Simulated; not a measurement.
CdSe: tensor shear ε_xz = +1.67 %

Take CdSe in the wurtzite structure (space group P6_3mc, No. 186; a = 4.302 Å, c = 7.021 Å) as the base. Axes: x lies along a and z along c of the hexagonal cell.

One thing is altered: tensor shear ε_xz = +1.67 % (engineering shear γ = 0.0334); the atoms relax in the strained cell.

Calculations: plane-wave PAW DFT at the PBEsol level (unnamed code 420 eV), no spin-orbit coupling. k-mesh 9×9×5 (Γ-centred); smearing 0.05 eV (Fermi–Dirac).

| quantity | base | changed | shift |
|---|---|---|---|
| shortest interatomic distance | 2.633 Å | 2.629 Å | -0.0032 Å |
| energy relative to the base (free energy F) | 0 meV/atom | +1.3 meV/atom | +1.3 meV/atom |
| pressure (mean of the normal stresses, compression positive) | 0.00 GPa | -0.01 GPa | -0.01 GPa |
| band gap (an upper bound: an edge found on the path is not a true extremum; the changed cell) | 0.54 eV | 0.50 eV | -0.04 eV |
| largest internal atomic displacement | – | 0.012 Å | – |
| stress (xx, yy, zz, yz, xz, xy; compression positive) | – | (-0.02, 0.00, 0.00, 0.00, -0.44, 0.00) GPa | – |

Final structure:

```yaml
crystal:
  lattice:
    - [4.30194, 0.00000, 0.07184]
    - [-2.15097, 3.72559, -0.03592]
    - [0.11725, 0.00000, 7.02103]
  atoms:
    - { symbol: Cd, position: [0.33036, 0.66648, 0.00017] }
    - { symbol: Cd, position: [0.66388, 0.33352, 0.50017] }
    - { symbol: Se, position: [0.33633, 0.66689, 0.37583] }
    - { symbol: Se, position: [0.66943, 0.33311, 0.87583] }
```

Cost of the whole job for the changed cell (relaxation, final SCF and bands): roughly 2.8 core-minutes.

No phonon test of stability was made.
